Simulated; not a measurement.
A periodic model of liquid or glassy (it is in mid-quench) Ga48O70: The frame is taken from the quench, at a set temperature of 1080 K (mean kinetic temperature of the ramp that ends there 1257 K), run with the CHGNet potential and a short-range wall. O atoms were pushed apart under 1.9 Å during the dynamics, to hinder bonds among them. The volume is set by the preparation, not predicted. It is a model cell: composition and starting density were chosen by hand, and all elements were melted together. Formal charges leave 4 electrons over. Levels lie close to the Fermi energy in this frame, and no moments were tried. The stretch lasted under a few ps.

```yaml
crystal:
  lattice:
    - [11.70756, 0.00000, 0.00000]
    - [0.00000, 11.70756, 0.00000]
    - [0.00000, 0.00000, 11.70756]
  atoms:
    - { symbol: Ga, position: [0.01038, 0.46549, 0.69665] }
    - { symbol: Ga, position: [0.69391, 0.64679, 0.17107] }
    - { symbol: Ga, position: [0.82349, 0.66252, 0.75452] }
    - { symbol: Ga, position: [0.50144, 0.79907, 0.48406] }
    - { symbol: Ga, position: [0.62721, 0.28772, 0.60111] }
    - { symbol: Ga, position: [0.29264, 0.94816, 0.38816] }
    - { symbol: Ga, position: [0.40718, 0.59873, 0.99422] }
    - { symbol: Ga, position: [0.65124, 0.54638, 0.45058] }
    - { symbol: Ga, position: [0.98201, 0.17734, 0.74384] }
    - { symbol: Ga, position: [0.91311, 0.59172, 0.00532] }
    - { symbol: Ga, position: [0.55872, 0.07326, 0.46563] }
    - { symbol: Ga, position: [0.84370, 0.06137, 0.96225] }
    - { symbol: Ga, position: [0.31796, 0.21513, 0.32838] }
    - { symbol: Ga, position: [0.98253, 0.56098, 0.46376] }
    - { symbol: Ga, position: [0.79363, 0.45360, 0.25067] }
    - { symbol: Ga, position: [0.14287, 0.45237, 0.93974] }
    - { symbol: Ga, position: [0.02478, 0.19886, 0.04532] }
    - { symbol: Ga, position: [0.59886, 0.99995, 0.90607] }
    - { symbol: Ga, position: [0.60145, 0.24139, 0.86915] }
    - { symbol: Ga, position: [0.03335, 0.68130, 0.25624] }
    - { symbol: Ga, position: [0.39652, 0.43334, 0.52529] }
    - { symbol: Ga, position: [0.21895, 0.20077, 0.85720] }
    - { symbol: Ga, position: [0.40110, 0.11709, 0.04079] }
    - { symbol: Ga, position: [0.05251, 0.73745, 0.66251] }
    - { symbol: Ga, position: [0.80816, 0.78112, 0.49094] }
    - { symbol: Ga, position: [0.35274, 0.79724, 0.73125] }
    - { symbol: Ga, position: [0.10988, 0.95849, 0.19357] }
    - { symbol: Ga, position: [0.63462, 0.51807, 0.90904] }
    - { symbol: Ga, position: [0.18949, 0.04861, 0.64366] }
    - { symbol: Ga, position: [0.92043, 0.92046, 0.77030] }
    - { symbol: Ga, position: [0.75230, 0.16265, 0.25840] }
    - { symbol: Ga, position: [0.15276, 0.29405, 0.54985] }
    - { symbol: Ga, position: [0.34060, 0.69120, 0.28031] }
    - { symbol: Ga, position: [0.38398, 0.34312, 0.05167] }
    - { symbol: Ga, position: [0.01142, 0.94923, 0.46664] }
    - { symbol: Ga, position: [0.17836, 0.72591, 0.05334] }
    - { symbol: Ga, position: [0.38090, 0.84845, 0.02895] }
    - { symbol: Ga, position: [0.60988, 0.81055, 0.72514] }
    - { symbol: Ga, position: [0.06066, 0.18355, 0.29601] }
    - { symbol: Ga, position: [0.14903, 0.98006, 0.92242] }
    - { symbol: Ga, position: [0.45242, 0.08908, 0.69850] }
    - { symbol: Ga, position: [0.46921, 0.45659, 0.29070] }
    - { symbol: Ga, position: [0.85571, 0.33154, 0.47710] }
    - { symbol: Ga, position: [0.47692, 0.49695, 0.75321] }
    - { symbol: Ga, position: [0.77285, 0.78787, 0.98752] }
    - { symbol: Ga, position: [0.84991, 0.92500, 0.24952] }
    - { symbol: Ga, position: [0.84420, 0.35245, 0.90546] }
    - { symbol: Ga, position: [0.22471, 0.55416, 0.65950] }
    - { symbol: O, position: [0.16581, 0.95924, 0.50946] }
    - { symbol: O, position: [0.49362, 0.11630, 0.85201] }
    - { symbol: O, position: [0.28491, 0.18146, 0.70568] }
    - { symbol: O, position: [0.56843, 0.32996, 0.74273] }
    - { symbol: O, position: [0.07350, 0.26537, 0.16821] }
    - { symbol: O, position: [0.25410, 0.95967, 0.23924] }
    - { symbol: O, position: [0.72591, 0.31987, 0.21714] }
    - { symbol: O, position: [0.42113, 0.46318, 0.13075] }
    - { symbol: O, position: [0.27852, 0.08455, 0.93634] }
    - { symbol: O, position: [0.80713, 0.54724, 0.13236] }
    - { symbol: O, position: [0.21382, 0.88143, 0.02247] }
    - { symbol: O, position: [0.51269, 0.24783, 0.01968] }
    - { symbol: O, position: [0.77423, 0.27914, 0.57780] }
    - { symbol: O, position: [0.88697, 0.54739, 0.67720] }
    - { symbol: O, position: [0.06350, 0.03942, 0.05528] }
    - { symbol: O, position: [0.76215, 0.78703, 0.66725] }
    - { symbol: O, position: [0.19922, 0.71798, 0.71495] }
    - { symbol: O, position: [0.35720, 0.71410, 0.11204] }
    - { symbol: O, position: [0.88025, 0.06249, 0.74077] }
    - { symbol: O, position: [0.06331, 0.16943, 0.61530] }
    - { symbol: O, position: [0.61236, 0.54485, 0.29043] }
    - { symbol: O, position: [0.66209, 0.83234, 0.89251] }
    - { symbol: O, position: [0.02926, 0.64845, 0.09245] }
    - { symbol: O, position: [0.95987, 0.75220, 0.78287] }
    - { symbol: O, position: [0.87231, 0.91907, 0.93256] }
    - { symbol: O, position: [0.98703, 0.45751, 0.96344] }
    - { symbol: O, position: [0.43592, 0.33644, 0.38698] }
    - { symbol: O, position: [0.06505, 0.20352, 0.88691] }
    - { symbol: O, position: [0.34959, 0.22970, 0.16926] }
    - { symbol: O, position: [0.98369, 0.84334, 0.22504] }
    - { symbol: O, position: [0.49985, 0.97435, 0.05480] }
    - { symbol: O, position: [0.63707, 0.70531, 0.46763] }
    - { symbol: O, position: [0.56210, 0.93711, 0.48365] }
    - { symbol: O, position: [0.59981, 0.59415, 0.76044] }
    - { symbol: O, position: [0.39144, 0.76434, 0.89512] }
    - { symbol: O, position: [0.38687, 0.09397, 0.41942] }
    - { symbol: O, position: [0.87555, 0.20892, 0.00769] }
    - { symbol: O, position: [0.23076, 0.57963, 0.99027] }
    - { symbol: O, position: [0.48006, 0.76698, 0.64731] }
    - { symbol: O, position: [0.27657, 0.37611, 0.58205] }
    - { symbol: O, position: [0.70548, 0.12552, 0.91951] }
    - { symbol: O, position: [0.37775, 0.57083, 0.37008] }
    - { symbol: O, position: [0.66785, 0.09027, 0.35566] }
    - { symbol: O, position: [0.25640, 0.33971, 0.95278] }
    - { symbol: O, position: [0.01858, 0.53927, 0.32274] }
    - { symbol: O, position: [0.09154, 0.97759, 0.78055] }
    - { symbol: O, position: [0.04413, 0.02954, 0.33487] }
    - { symbol: O, position: [0.88322, 0.66497, 0.43030] }
    - { symbol: O, position: [0.46346, 0.47219, 0.91128] }
    - { symbol: O, position: [0.38146, 0.55450, 0.65320] }
    - { symbol: O, position: [0.60146, 0.60220, 0.03934] }
    - { symbol: O, position: [0.60370, 0.97485, 0.73612] }
    - { symbol: O, position: [0.54382, 0.16214, 0.59101] }
    - { symbol: O, position: [0.14744, 0.47467, 0.78155] }
    - { symbol: O, position: [0.36484, 0.81190, 0.38264] }
    - { symbol: O, position: [0.69540, 0.36682, 0.90016] }
    - { symbol: O, position: [0.75538, 0.78317, 0.13296] }
    - { symbol: O, position: [0.79704, 0.64443, 0.90360] }
    - { symbol: O, position: [0.78846, 0.45723, 0.42308] }
    - { symbol: O, position: [0.83061, 0.05700, 0.17111] }
    - { symbol: O, position: [0.99505, 0.39916, 0.55836] }
    - { symbol: O, position: [0.17362, 0.23253, 0.39422] }
    - { symbol: O, position: [0.93156, 0.33176, 0.76510] }
    - { symbol: O, position: [0.34626, 0.97391, 0.67268] }
    - { symbol: O, position: [0.18447, 0.72442, 0.23856] }
    - { symbol: O, position: [0.57233, 0.46038, 0.55425] }
    - { symbol: O, position: [0.86280, 0.91847, 0.41149] }
    - { symbol: O, position: [0.09665, 0.60257, 0.56947] }
    - { symbol: O, position: [0.92017, 0.23365, 0.35161] }
    - { symbol: O, position: [0.96677, 0.82872, 0.55576] }
```

Level of theory: PBE, scalar-relativistic without spin-orbit coupling (plane waves to 420 eV, PAW). Sampling: the zone centre alone; Fermi-Dirac width 0.1 eV; no spin polarisation. One k-point is coarse where levels lie close to the Fermi energy, as here: forces can move by some tenths of an eV/Å on a denser mesh.

What static pressure (without the ions' kinetic part) does the frame have on this sampling and cutoff?

2.03 GPa

Give the forces on the atoms.


| atom | Fx | Fy | Fz |
|---|---|---|---|
| Ga1 | -0.71 | -1.70 | 2.20 |
| Ga2 | -3.04 | -0.73 | -0.30 |
| Ga3 | -0.20 | 0.74 | -2.24 |
| Ga4 | 0.28 | -0.44 | 0.03 |
| Ga5 | 0.03 | 2.93 | 0.83 |
| Ga6 | -0.10 | 2.52 | 0.99 |
| Ga7 | -0.14 | 0.03 | 1.49 |
| Ga8 | 0.47 | 0.63 | -0.12 |
| Ga9 | -1.26 | 1.53 | 1.15 |
| Ga10 | 0.45 | -0.89 | 1.25 |
| Ga11 | -0.59 | 4.67 | -3.11 |
| Ga12 | -1.32 | 2.50 | 1.08 |
| Ga13 | 2.28 | -0.08 | 0.09 |
| Ga14 | 0.37 | -2.04 | 2.55 |
| Ga15 | -0.33 | -2.63 | 1.91 |
| Ga16 | 1.13 | 0.93 | 0.56 |
| Ga17 | 0.58 | -0.55 | -0.27 |
| Ga18 | -0.12 | -1.18 | -1.64 |
| Ga19 | -1.74 | -0.81 | 1.81 |
| Ga20 | -0.30 | 0.07 | -0.76 |
| Ga21 | 4.21 | 1.50 | -2.76 |
| Ga22 | 1.72 | 2.43 | -1.32 |
| Ga23 | 1.91 | -0.04 | 0.43 |
| Ga24 | 0.90 | 0.32 | -2.11 |
| Ga25 | -0.85 | 1.19 | 1.34 |
| Ga26 | -1.53 | 1.16 | 0.92 |
| Ga27 | -1.68 | -0.73 | 0.04 |
| Ga28 | -0.06 | 1.11 | 0.28 |
| Ga29 | 1.48 | -0.31 | 0.77 |
| Ga30 | 0.61 | -1.87 | 0.40 |
| Ga31 | 1.21 | 3.26 | -0.22 |
| Ga32 | -1.85 | -1.24 | -1.03 |
| Ga33 | -1.92 | 0.25 | -0.61 |
| Ga34 | 0.63 | -1.06 | -0.33 |
| Ga35 | -0.04 | 0.03 | -0.54 |
| Ga36 | -0.47 | -2.65 | 1.58 |
| Ga37 | 1.55 | 2.01 | -0.13 |
| Ga38 | 1.52 | 1.75 | 1.19 |
| Ga39 | -2.07 | 0.82 | 1.35 |
| Ga40 | -0.01 | 1.09 | 1.28 |
| Ga41 | -0.01 | -1.15 | 1.57 |
| Ga42 | -0.43 | 1.02 | -2.17 |
| Ga43 | 4.52 | -0.98 | -3.50 |
| Ga44 | 2.35 | -1.49 | 0.18 |
| Ga45 | 0.05 | 1.20 | -2.98 |
| Ga46 | 0.09 | -0.54 | 0.43 |
| Ga47 | 3.64 | -1.21 | -0.04 |
| Ga48 | -0.16 | 0.74 | 0.86 |
| O49 | 1.04 | 0.03 | 0.17 |
| O50 | -0.87 | 0.53 | -0.39 |
| O51 | -1.04 | -0.36 | 0.53 |
| O52 | -1.47 | 0.87 | -0.82 |
| O53 | 0.94 | 0.62 | 0.05 |
| O54 | 0.67 | 0.64 | -0.40 |
| O55 | 0.14 | -1.28 | 0.13 |
| O56 | 0.21 | 2.23 | 2.03 |
| O57 | 0.23 | -1.12 | 1.05 |
| O58 | 1.69 | 0.09 | -1.09 |
| O59 | 0.34 | -2.16 | 0.49 |
| O60 | -1.29 | -0.25 | -0.44 |
| O61 | -2.37 | -2.41 | 3.35 |
| O62 | -1.39 | 1.40 | -0.23 |
| O63 | -0.08 | -0.49 | 0.09 |
| O64 | -0.15 | -0.49 | -0.40 |
| O65 | 2.49 | 0.37 | 0.25 |
| O66 | 1.22 | -0.11 | 0.59 |
| O67 | -1.03 | 0.56 | 0.25 |
| O68 | 1.99 | -0.23 | -1.45 |
| O69 | 0.44 | -0.30 | -0.22 |
| O70 | -1.71 | 0.99 | -0.45 |
| O71 | 0.64 | 1.37 | -0.36 |
| O72 | -0.30 | 1.43 | 1.03 |
| O73 | 0.72 | -2.12 | -0.30 |
| O74 | -1.26 | -0.77 | -0.26 |
| O75 | -0.93 | -0.11 | 0.27 |
| O76 | 0.79 | -0.31 | -0.50 |
| O77 | -0.48 | -1.44 | 0.09 |
| O78 | 1.18 | -0.55 | -0.48 |
| O79 | -1.75 | -0.05 | -1.13 |
| O80 | 0.57 | 0.55 | -0.04 |
| O81 | 0.18 | -6.33 | 1.04 |
| O82 | 1.30 | -0.09 | 1.72 |
| O83 | 0.06 | -0.58 | -1.16 |
| O84 | -0.94 | -0.70 | -0.91 |
| O85 | -0.08 | 1.52 | -0.85 |
| O86 | 0.41 | 0.65 | -0.19 |
| O87 | -0.26 | -0.40 | -1.04 |
| O88 | -2.89 | 0.16 | 1.36 |
| O89 | -0.87 | -1.61 | -0.01 |
| O90 | 0.68 | -1.05 | 0.10 |
| O91 | -0.76 | 0.02 | 0.62 |
| O92 | -0.53 | -0.94 | -0.58 |
| O93 | 0.95 | -0.51 | -2.71 |
| O94 | 0.11 | -0.32 | -1.16 |
| O95 | 0.40 | 0.65 | -1.94 |
| O96 | -1.78 | 1.31 | -0.93 |
| O97 | -0.32 | 0.32 | -0.75 |
| O98 | -1.45 | 0.29 | -1.39 |
| O99 | -0.68 | 0.65 | 0.07 |
| O100 | -1.11 | -0.98 | 0.29 |
| O101 | -0.92 | -0.42 | -0.28 |
| O102 | -0.39 | 0.24 | -1.92 |
| O103 | 1.95 | -1.06 | 1.34 |
| O104 | 0.22 | 1.94 | 1.10 |
| O105 | 0.35 | 1.54 | 3.29 |
| O106 | 0.02 | -0.84 | 2.02 |
| O107 | -0.36 | 1.81 | -1.84 |
| O108 | -0.22 | -0.51 | -0.88 |
| O109 | 1.39 | -1.06 | -3.24 |
| O110 | 0.99 | 0.80 | 1.05 |
| O111 | -0.76 | -0.40 | 0.89 |
| O112 | -1.22 | -1.80 | 0.23 |
| O113 | 0.34 | -0.09 | -0.48 |
| O114 | -1.43 | -1.74 | -0.23 |
| O115 | -2.33 | -0.32 | -0.78 |
| O116 | 0.09 | 0.06 | 0.53 |
| O117 | -1.77 | 0.99 | 1.41 |
| O118 | 1.39 | -0.49 | 2.47 |
(forces in eV/Å)
